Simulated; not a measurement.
A structure of Ti-slab on MoS2 (a run towards one local minimum of the spacing) (MoS2 trigonal-prismatic (1H); the planes next to the gap being S below and Ti above; layers strained to one cell) off equilibrium:

```
CELL_PARAMETERS angstrom
      8.34465     0.00000     0.00000
     -4.17233     7.22668     0.00000
      0.00000     0.00000    30.92000
ATOMIC_POSITIONS crystal
  S  0.33333 0.66667 0.29107
  S  0.19048 0.95238 0.29107
  S  0.47619 0.38095 0.29107
  S  0.76190 0.80952 0.29107
  S  0.61905 0.09524 0.29107
  S  0.90476 0.52381 0.29107
  S  0.04762 0.23810 0.29107
  Mo 0.38095 0.90476 0.34153
  Mo 0.23809 0.19048 0.34153
  Mo 0.52381 0.61905 0.34153
  Mo 0.80952 0.04762 0.34153
  Mo 0.66667 0.33333 0.34153
  Mo 0.95238 0.76190 0.34153
  Mo 0.09524 0.47619 0.34153
  S  0.33333 0.66667 0.39198
  S  0.19048 0.95238 0.39198
  S  0.47619 0.38095 0.39198
  S  0.76190 0.80952 0.39198
  S  0.61905 0.09524 0.39198
  S  0.90476 0.52381 0.39198
  S  0.04762 0.23810 0.39198
  Ti 0.11111 0.22222 0.48577
  Ti 0.11111 0.55556 0.48577
  Ti 0.11111 0.88889 0.48577
  Ti 0.44444 0.22222 0.48577
  Ti 0.44444 0.55556 0.48577
  Ti 0.44444 0.88889 0.48577
  Ti 0.77778 0.22222 0.48577
  Ti 0.77778 0.55556 0.48577
  Ti 0.77778 0.88889 0.48577
  Ti 0.22222 0.11111 0.56016
  Ti 0.22222 0.44444 0.56016
  Ti 0.22222 0.77778 0.56016
  Ti 0.55556 0.11111 0.56016
  Ti 0.55556 0.44444 0.56016
  Ti 0.55556 0.77778 0.56016
  Ti 0.88889 0.11111 0.56016
  Ti 0.88889 0.44444 0.56016
  Ti 0.88889 0.77778 0.56016
  Ti 0.11111 0.22222 0.63454
  Ti 0.11111 0.55556 0.63454
  Ti 0.11111 0.88889 0.63454
  Ti 0.44444 0.22222 0.63454
  Ti 0.44444 0.55556 0.63454
  Ti 0.44444 0.88889 0.63454
  Ti 0.77778 0.22222 0.63454
  Ti 0.77778 0.55556 0.63454
  Ti 0.77778 0.88889 0.63454
  Ti 0.22222 0.11111 0.70893
  Ti 0.22222 0.44444 0.70893
  Ti 0.22222 0.77778 0.70893
  Ti 0.55556 0.11111 0.70893
  Ti 0.55556 0.44444 0.70893
  Ti 0.55556 0.77778 0.70893
  Ti 0.88889 0.11111 0.70893
  Ti 0.88889 0.44444 0.70893
  Ti 0.88889 0.77778 0.70893
```

The numbers are results of PBE+D3(BJ) (plane waves to 420 eV, PAW), not measurements. No spin–orbit coupling; the runs are not spin-polarised. Its k-point mesh 5×5×1, Fermi–Dirac width 0.05 eV. A dipole correction is on.

What forces act on the atoms (eV/Å, in the order given)?


| atom | Fx | Fy | Fz |
|---|---|---|---|
| S1 | 0.000 | 0.000 | -0.186 |
| S2 | 0.013 | -0.009 | -0.160 |
| S3 | 0.022 | 0.009 | -0.155 |
| S4 | -0.015 | -0.007 | -0.160 |
| S5 | -0.019 | 0.014 | -0.155 |
| S6 | -0.003 | -0.024 | -0.155 |
| S7 | 0.001 | 0.016 | -0.160 |
| Mo8 | -0.038 | 0.010 | -0.099 |
| Mo9 | -0.037 | -0.011 | -0.264 |
| Mo10 | 0.028 | 0.029 | -0.099 |
| Mo11 | 0.028 | -0.026 | -0.264 |
| Mo12 | 0.000 | 0.000 | -0.339 |
| Mo13 | 0.009 | 0.038 | -0.264 |
| Mo14 | 0.011 | -0.038 | -0.099 |
| S15 | 0.000 | 0.000 | 0.992 |
| S16 | -0.137 | -0.094 | 1.150 |
| S17 | 0.038 | -0.107 | 1.061 |
| S18 | -0.014 | 0.166 | 1.150 |
| S19 | 0.074 | 0.087 | 1.061 |
| S20 | -0.112 | 0.020 | 1.061 |
| S21 | 0.150 | -0.071 | 1.150 |
| Ti22 | -0.299 | -0.018 | -0.779 |
| Ti23 | -0.048 | 0.123 | -0.559 |
| Ti24 | 0.134 | 0.268 | -0.779 |
| Ti25 | -0.154 | 0.153 | -0.438 |
| Ti26 | -0.083 | -0.103 | -0.559 |
| Ti27 | 0.131 | -0.021 | -0.559 |
| Ti28 | -0.055 | -0.210 | -0.438 |
| Ti29 | 0.209 | 0.057 | -0.438 |
| Ti30 | 0.165 | -0.250 | -0.779 |
| Ti31 | 0.075 | 0.026 | -0.333 |
| Ti32 | -0.027 | 0.057 | -0.434 |
| Ti33 | 0.063 | -0.005 | -0.434 |
| Ti34 | 0.045 | 0.018 | -0.375 |
| Ti35 | -0.007 | -0.048 | -0.375 |
| Ti36 | -0.036 | -0.052 | -0.434 |
| Ti37 | -0.060 | 0.051 | -0.333 |
| Ti38 | -0.038 | 0.030 | -0.375 |
| Ti39 | -0.014 | -0.078 | -0.333 |
| Ti40 | 0.003 | -0.011 | 0.416 |
| Ti41 | -0.003 | 0.006 | 0.440 |
| Ti42 | -0.011 | 0.003 | 0.416 |
| Ti43 | -0.008 | -0.018 | 0.416 |
| Ti44 | -0.004 | -0.005 | 0.440 |
| Ti45 | 0.007 | 0.000 | 0.440 |
| Ti46 | 0.020 | 0.002 | 0.416 |
| Ti47 | -0.012 | 0.016 | 0.416 |
| Ti48 | 0.008 | 0.008 | 0.416 |
| Ti49 | -0.002 | 0.002 | -0.022 |
| Ti50 | 0.004 | -0.004 | -0.017 |
| Ti51 | -0.005 | -0.002 | -0.017 |
| Ti52 | -0.002 | -0.003 | -0.003 |
| Ti53 | -0.002 | 0.003 | -0.003 |
| Ti54 | 0.001 | 0.005 | -0.017 |
| Ti55 | -0.001 | -0.002 | -0.022 |
| Ti56 | 0.004 | 0.000 | -0.003 |
| Ti57 | 0.003 | 0.000 | -0.022 |
